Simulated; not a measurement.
Consider Zn in the hcp (Mg type) structure (space group P6_3/mmc, No. 194; a = 2.613 Å, c = 4.781 Å; relaxed with 0.1 eV smearing). Axes: x lies along a and z along c of the hexagonal cell.

Calculations: unnamed code, PBEsol, PAW, cutoff 420 eV, without spin-orbit coupling.

It is then changed as follows: compressive biaxial strain of 2.50 % in the plane normal to [001], as in epitaxy on a mismatched substrate; the out-of-plane cell vector and the atoms relax.

Estimate the effect on the in-plane stress.

The mean in-plane stress (compression positive) is +4.3 GPa.

Whether these cells are dynamically stable was not tested.
